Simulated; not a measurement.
## Mo(P,N): Mo₄NP₃

A 16-atom cell of Mo(P,N) started in the WC type structure, site fractions P 0.750, N 0.250, short-range order 0.00 among the nearest mixed sites of the first mixed sublattice (0 is random, a negative value favours unlike neighbours), space group Cm at the end.

The mixing enthalpy is taken against the end members in the WC type type (which need not be the stable form of every end member), relaxed in the same cell and mesh.

These are PBE (plane waves to 420 eV, PAW) values and carry that method's errors. No spin–orbit coupling; the runs are not spin-polarised. Its k-point mesh 7×7×6, Fermi–Dirac width 0.05 eV.

volume per atom: 13.47 Å³
Mo–P bonds (within 1.22 times the sum of covalent radii): 2.434 Å on average, from 2.413 to 2.493 (36)
Mo–N bonds (within 1.22 times the sum of covalent radii): 2.304 Å on average, from 2.275 to 2.319 (12)
mixing enthalpy per site of the mixed sublattice: 276 meV
departure of the mean lattice parameter from Vegard's line: +0.3 %

```xyz
16
Lattice="-3.1378 5.4341 0.0000 -3.2100 -5.4759 -0.0001 3.1740 0.0209 6.2254" Properties=species:S:1:pos:R:3 pbc="T T T"
Mo    -1.5098    -2.6826     0.0539
Mo    -1.5090    -2.6826     3.0585
Mo    -3.0787     0.0345     0.0539
Mo    -3.0779     0.0344     3.0584
Mo    -0.0836    -0.0493     0.0730
Mo    -0.0836    -0.0492     3.0397
Mo    -1.6525     2.6678     0.0730
Mo    -1.6525     2.6679     3.0397
N     -3.1674     3.6077     1.5564
P     -0.0062    -1.8151     4.7367
N     -1.5986     0.8906     1.5564
P     -1.5751     0.9020     4.7367
P     -4.7730     0.8676     1.5563
P      1.5993     0.9226     4.6013
P     -3.2041    -1.8494     1.5563
P      0.0304     3.6397     4.6013
```
